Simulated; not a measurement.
The reference is MgS in the rock salt structure (space group Fm-3m, No. 225; a = 5.155 Å). Axes: x, y, z lie along the cube axes.

The change: biaxial strain +0.36 %, plane normal [001], relaxed out of plane (Cartesian); in-plane vectors clamped, the third vector and the atoms free.

Levels (PAW): PBE-D3(BJ) (420 eV, no spin-orbit coupling); r2SCAN (500 eV, no spin-orbit coupling).

The geometry is relaxed with PBE-D3(BJ).

| Item | Value |
|---|---|
| PBE-D3(BJ) band gap | 2.81 eV |
| PBE-D3(BJ) electron mass | 0.52 mₑ along k, 0.30 mₑ across (at M) |
| PBE-D3(BJ) width of the top valence band | 2.45 eV |

Question: Predict the band gap, electron mass and width of the top valence band from r2SCAN.

Answer: The band gap rises by 0.67 eV, from 2.81 eV to 3.48 eV; the electron mass becomes 0.52 mₑ along k, 0.31 mₑ across (at M) (PBE-D3(BJ): 0.52 mₑ along k, 0.30 mₑ across (at M)); the width of the top valence band stays essentially unchanged (2.45 eV against 2.44 eV).

Single points use the geometry relaxed with PBE-D3(BJ). Effective masses come from finite differences of ±0.01 Å⁻¹. Along k means along the line from Γ to the band edge. No phonon test of stability was made. The base started in Pnma and relaxed to Fm-3m at this level.
